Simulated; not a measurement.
Cost and result by functional for the adsorption energy of Cl on the 1x1 (100) surface of rock-salt TiC (cut with top plane C + Ti), one in a 2x2 cell, started at the site 'bridge C-Ti (span 2.2 Å)', in the program (plane waves, PAW). Single points on the PBE structure, on one kind of machine; costs are rough ratios of the slab run's core time (references not counted) to the cheapest single point. r2SCAN's cost holds its higher cutoff (500 against 420 eV). Differences are taken against r2SCAN for comparison alone: no measured value is at hand, so the table doesn't rank accuracy.

Host crystal: rock-salt TiC, a metal or without a clear band gap (PBE).

Slab: 33 atoms, 6.6 Å thick at the start under the adsorbate (thin: gaps and levels are the slab's own); k 5x5x1, smearing 0.1 eV, dipole-corrected; 16 atoms held, the rest relaxed; symmetry of the start imposed; no spin, no spin-orbit, no U, no dispersion correction. At the end it has left the bridge and sits on top of a Ti atom, so all the energies below are for that site. In PBE it is, or lies within 0.03 eV of, the lowest of the starts that converged. These notes are the PBE run's. Adsorption energies are against ½ Cl2(g). A negative adsorption energy means that the adsorbate is more stable on the surface than in its reference.

```csv
functional,relative cost,adsorption energy (eV),less r2SCAN (eV)
RPBE,1,-0.81,0.33
r2SCAN,2,-1.14,0.00
PBE (the relaxed run's value),–,-0.90,0.24
```

The values span 0.33 eV, while the single points' costs differ by a factor of roughly 2. Differences are of unrounded values.

The program is an electronic-structure code.
